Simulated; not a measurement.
A structure of (SrTiO3)3/(SrZrO3)6 cubic perovskite (001) superlattice on SrTiO3 (SrZrO3 held in this type, which need not be the stable form; untilted and non-polar, as the cell's symmetry holds it, where a distortion can lie lower) off equilibrium:

```xyz
45
Lattice="3.9365 0.0000 0.0000 0.0000 3.9365 0.0000 0.0000 0.0000 37.7722" Properties=species:S:1:pos:R:3 pbc="T T T"
Sr     0.0000     0.0000     0.0000
O      1.9682     1.9682     0.0000
Ti     1.9682     1.9682     1.9682
O      1.9682     0.0000     1.9682
O      0.0000     1.9682     1.9682
Sr     0.0000     0.0000     3.9365
O      1.9682     1.9682     3.9365
Ti     1.9682     1.9682     5.9047
O      1.9682     0.0000     5.9047
O      0.0000     1.9682     5.9047
Sr     0.0000     0.0000     7.8730
O      1.9682     1.9682     7.8730
Ti     1.9682     1.9682     9.8412
O      1.9682     0.0000     9.8412
O      0.0000     1.9682     9.8412
Sr     0.0000     0.0000    11.8094
O      1.9682     1.9682    11.8094
Zr     1.9682     1.9682    13.9730
O      1.9682     0.0000    13.9730
O      0.0000     1.9682    13.9730
Sr     0.0000     0.0000    16.1365
O      1.9682     1.9682    16.1365
Zr     1.9682     1.9682    18.3001
O      1.9682     0.0000    18.3001
O      0.0000     1.9682    18.3001
Sr     0.0000     0.0000    20.4637
O      1.9682     1.9682    20.4637
Zr     1.9682     1.9682    22.6272
O      1.9682     0.0000    22.6272
O      0.0000     1.9682    22.6272
Sr     0.0000     0.0000    24.7908
O      1.9682     1.9682    24.7908
Zr     1.9682     1.9682    26.9544
O      1.9682     0.0000    26.9544
O      0.0000     1.9682    26.9544
Sr     0.0000     0.0000    29.1179
O      1.9682     1.9682    29.1179
Zr     1.9682     1.9682    31.2815
O      1.9682     0.0000    31.2815
O      0.0000     1.9682    31.2815
Sr     0.0000     0.0000    33.4451
O      1.9682     1.9682    33.4451
Zr     1.9682     1.9682    35.6086
O      1.9682     0.0000    35.6086
O      0.0000     1.9682    35.6086
```

The numbers are results of PBE (plane waves to 420 eV, PAW), not measurements. Spin–orbit coupling is left out; the runs are not spin-polarised. Its k-point mesh 6×6×1, Fermi–Dirac width 0.01 eV.

**Question.** What forces act on the atoms (eV/Å, in the order given), and what is the pressure?

**Answer.** 
| atom | Fx | Fy | Fz |
|---|---|---|---|
| Sr1 | 0.000 | 0.000 | 0.206 |
| O2 | 0.000 | 0.000 | -0.082 |
| Ti3 | 0.000 | 0.000 | -0.162 |
| O4 | 0.000 | 0.000 | -0.022 |
| O5 | 0.000 | 0.000 | -0.022 |
| Sr6 | 0.000 | 0.000 | 0.023 |
| O7 | 0.000 | 0.000 | 0.032 |
| Ti8 | 0.000 | 0.000 | 0.000 |
| O9 | 0.000 | 0.000 | 0.000 |
| O10 | 0.000 | 0.000 | 0.000 |
| Sr11 | 0.000 | 0.000 | -0.023 |
| O12 | 0.000 | 0.000 | -0.032 |
| Ti13 | 0.000 | 0.000 | 0.162 |
| O14 | 0.000 | 0.000 | 0.022 |
| O15 | 0.000 | 0.000 | 0.022 |
| Sr16 | 0.000 | 0.000 | -0.206 |
| O17 | 0.000 | 0.000 | 0.082 |
| Zr18 | 0.000 | 0.000 | 0.120 |
| O19 | 0.000 | 0.000 | 0.017 |
| O20 | 0.000 | 0.000 | 0.017 |
| Sr21 | 0.000 | 0.000 | -0.019 |
| O22 | 0.000 | 0.000 | -0.029 |
| Zr23 | 0.000 | 0.000 | 0.000 |
| O24 | 0.000 | 0.000 | 0.001 |
| O25 | 0.000 | 0.000 | 0.001 |
| Sr26 | 0.000 | 0.000 | -0.001 |
| O27 | 0.000 | 0.000 | -0.001 |
| Zr28 | 0.000 | 0.000 | 0.000 |
| O29 | 0.000 | 0.000 | 0.000 |
| O30 | 0.000 | 0.000 | 0.000 |
| Sr31 | 0.000 | 0.000 | 0.000 |
| O32 | 0.000 | 0.000 | 0.000 |
| Zr33 | 0.000 | 0.000 | 0.000 |
| O34 | 0.000 | 0.000 | 0.000 |
| O35 | 0.000 | 0.000 | 0.000 |
| Sr36 | 0.000 | 0.000 | 0.001 |
| O37 | 0.000 | 0.000 | 0.001 |
| Zr38 | 0.000 | 0.000 | 0.000 |
| O39 | 0.000 | 0.000 | -0.001 |
| O40 | 0.000 | 0.000 | -0.001 |
| Sr41 | 0.000 | 0.000 | 0.019 |
| O42 | 0.000 | 0.000 | 0.029 |
| Zr43 | 0.000 | 0.000 | -0.120 |
| O44 | 0.000 | 0.000 | -0.017 |
| O45 | 0.000 | 0.000 | -0.017 |

Pressure: 11.90 GPa.
